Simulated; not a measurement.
Results of G0W0@HSE06 (hard PAW, contour deformation) for SiF4 (I-43m, No. 217, 5 atoms in the cell).

The cell has the measured lattice parameters. Conventional cell: a = 5.4586 Å, b = 5.4586 Å, c = 5.4586 Å, α = 90.00°, β = 90.00°, γ = 90.00°.

One run with a 6×6×6 mesh, response cutoff 100 eV and 339 empty bands, not extrapolated in mesh or basis; no spin–orbit coupling.

Highest filled and lowest empty level by k point (fractions of the reciprocal vectors of the cell (-2.729 2.729 2.729) (2.729 -2.729 2.729) (2.729 2.729 -2.729) Å; eV from the valence maximum of each method):

| k | HSE06 filled | HSE06 empty | QP filled | QP empty |
|---|---|---|---|---|
| 0 0 0 | -0.57 | 10.29 | -0.68 | 13.79 |
| 0 0.167 0.167 | -0.27 | 11.45 | -0.32 | 15.11 |
| 0 0.167 0.333 | -0.15 | 12.66 | ___ | ___ |
| 0 0.333 0.333 | -0.12 | 13.41 | -0.15 | 17.62 |
| 0.167 0.167 0.333 | -0.19 | 13.33 | -0.22 | 17.50 |
| 0.167 -0.5 -0.333 | -0.07 | 13.18 | -0.09 | 17.14 |
| 0.333 0.333 -0.333 | -0.10 | 12.96 | ___ | ___ |
| -0.5 -0.5 -0.5 | 0.00 | 14.65 | 0.00 | 18.64 |

Estimate the withheld levels to about 0.1 eV.


- 0 0.167 0.333, QP filled: -0.17
- 0 0.167 0.333, QP empty: 16.54
- 0.333 0.333 -0.333, QP filled: -0.11
- 0.333 0.333 -0.333, QP empty: 16.84

Note: GW on a hybrid start was not checked against another program; cell and atoms aren't relaxed at this level.
